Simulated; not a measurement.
## Effect of S → Pb on MoS2

Start from MoS$_{2}$ in the 3R-MoS2 type structure (space group R3m, No. 160; a = 3.116 Å, c = 17.356 Å (hexagonal axes); layered, stacked along the Cartesian z axis).

One thing is altered: Pb takes the place of S on all its sites, then cell and atoms are relaxed.

Method: PBEsol-D3(BJ) (plane waves to 420 eV, PAW, spin-orbit coupling left out). Γ-centred 17×17×17 mesh, Fermi–Dirac width 0.05 eV, for the changed cell.

| quantity | base | changed | shift |
|---|---|---|---|
| density | 5.47 g/cm³ | 12.50 g/cm³ | +7.03 g/cm³ |
| lattice parameter a | 3.116 Å | 3.126 Å | +0.010 Å |
| c/a ratio | 5.571 | 7.688 | +2.117 |
| space group | R3m (No. 160) | R3m (No. 160) | – |
| shortest interatomic distance | 2.380 Å | 2.968 Å | +0.5885 Å |
| band gap | 0.50 eV | zero | – |

Cost of the whole job for the changed cell (relaxation, final SCF and bands): around 11 core-minutes (rough).

Whether these cells are dynamically stable was not tested. As relaxed here, MoPb2 is a hypothetical phase, not in the database extracts checked. The final runs are not spin-polarised. MoPb2 changed shape or symmetry markedly on relaxing and may have left the parent's structure type.

The program is a first-principles code.
